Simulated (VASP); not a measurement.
PdIn: transverse stress against strain

PdIn (CsCl type, Pm-3m, 18.073 Å³/atom and stress up to 0.07 GPa in the relaxed cell, cube axes along x, y and z) under an equal strain ε along x and y, with z held. PBE in VASP (plane waves, PAW), 480 eV, 14×14×14 Γ-centred mesh, Methfessel-Paxton smearing 0.10 eV; ions are relaxed, or left where forces stay under 0.02 eV/Å, within the symmetry of each cell. Against the start cell, which lies near the measured one, the relaxed cell differs by 5.3 % in volume; the values below rest on it. Stress is positive for a compressed cell.

Here s stands for strain and y for stress zz.

```
strain (%)  stress zz (GPa)
----------  ---------------
-3.00                     ?
-1.50                  3.39
-1.00                  2.23
-0.50                  1.07
0.00                  -0.07
0.50                  -1.12
1.00                  -2.07
1.50                  -2.89
```

Fit y of the 7 rows that show it with a straight line. Means: s 0, y 0.077. About the means, the sum of products is -14.815 and the sum of squares of s is 7.0000; the slope is their ratio. Least squares gives y = 0.077 - 2.1164·s. Residuals (row less fit): 0.138, 0.037, -0.065, -0.147, -0.139, -0.031, 0.208; standard error 0.148 (degrees of freedom: 5). The slope gives the elastic constant 2C12 = about 210 GPa.

Estimate the missing y (s = -3.00); what did the run itself give?

y = 0.077 - 2.1164 × (-3.0) = 6.426 GPa. The calculation gives 7.36 GPa, 0.934 GPa above the prediction (9.1 % of the range of y in the table once this value is filled in). The row lies outside the fitted rows, so this is an extrapolation. From the scatter of the fitted rows alone, a prediction at this place has a standard error of 0.231 GPa, so the miss is 4.0 times that.

A polynomial of degree 2 through the 12 other runs of the series gives 7.35 there, so most of the miss is curvature that the fit leaves out. In a metal these values are sensitive to mesh and smearing; energies are taken to zero smearing, stresses follow the free energy. The runs aren't spin-polarised. For PdIn: the electron count is odd and the run is not spin-polarised, which forces a metal. Rows are the converged runs of the series near zero and its far end, less any whose ions stayed unrelaxed beside relaxed ones; series whose fitted rows scatter by over a few per cent of the range, as at a crossing or softening among them, aren't shown in this form. Most that stay on the fit to the last digits aren't either.
